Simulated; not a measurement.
A thermal frame of free sheet of monolayer InSe, cell In18Se18, with vacuum along z, from MD with PBE, large-core Se at 300 K. Computed with r2SCAN (plane waves, PAW).

```json
{
  "plane_wave_cutoff": "500 eV",
  "k-points": "2x2x1 mesh shifted by half a step in the plane",
  "Fermi-Dirac width": "0.050 eV",
  "spin": "not polarised; no spin-orbit coupling"
}
```

A check of the k-sampling: on the last frame of the same run a denser mesh moved the PBE, large-core Se forces by 0.001 eV/Å rms and the free energy by 1 meV/atom.

```xyz
36
Lattice="12.2565 0.0000 0.0000 -6.1282 10.6144 0.0000 0.0000 0.0000 18.3734" Properties=species:S:1:pos:R:3 pbc="T T T"
Se     1.7743     0.9267    11.8841
Se     2.1239     1.2521     6.3605
In    -0.2622     2.1628    10.4494
In    -0.0048     2.0426     7.6929
Se    -0.2253     4.5197    11.7925
Se    -0.1077     4.3998     6.5934
In    -2.1451     5.8206    10.7265
In    -2.0835     5.9041     7.8799
Se    -2.2793     8.1197    11.8975
Se    -2.2692     8.1908     6.5164
In    -4.4041     9.2751    10.4861
In    -4.3315     9.4230     7.5503
Se     5.9560     0.9952    11.9321
Se     6.0876     1.2520     6.4793
In     3.8086     2.2061    10.7487
In     3.9686     2.2271     7.9797
Se     3.7832     4.5246    12.0868
Se     3.9691     4.4762     6.6200
In     1.8282     5.8429    10.5544
In     1.9631     5.7797     7.7129
Se     1.7419     8.1293    11.7635
Se     1.7132     8.1555     6.3989
In    -0.2848     9.3100    10.6605
In    -0.1641     9.5100     7.7461
Se    10.0303     0.9175    11.7984
Se     9.8974     1.1149     6.4675
In     7.9510     2.1982    10.5502
In     7.9770     2.4772     7.7760
Se     8.0796     4.4990    11.8811
Se     8.1710     4.6936     6.4486
In     5.8319     5.5394    10.6108
In     6.1279     5.8157     7.7320
Se     5.7544     8.0293    11.5873
Se     5.8212     8.1534     6.3893
In     3.8492     9.3932    10.3503
In     3.7569     9.2305     7.6028
```

Task: Give the forces on atoms 1, 2, 4, 5, 8, 9, 11, 16, 18, 19, 21, 22, 24, 25, 33, 36 (eV/Å).

Result: 
```csv
atom,Fx Fy Fz
Se1,-0.194 0.247 -0.334
Se2,-0.469 -0.797 0.277
In4,-0.752 0.030 -0.331
Se5,0.694 -0.353 -0.064
In8,0.040 -0.410 -0.214
Se9,-0.479 0.421 -0.153
In11,0.225 -0.088 -0.121
In16,0.380 -0.023 -0.450
Se18,0.345 0.586 -0.053
In19,0.104 -0.562 0.138
Se21,0.656 0.258 0.069
Se22,0.002 -0.425 0.135
In24,-0.288 -0.216 0.247
Se25,-0.140 0.552 -0.267
Se33,0.300 0.084 0.172
In36,0.015 0.738 -0.209
```
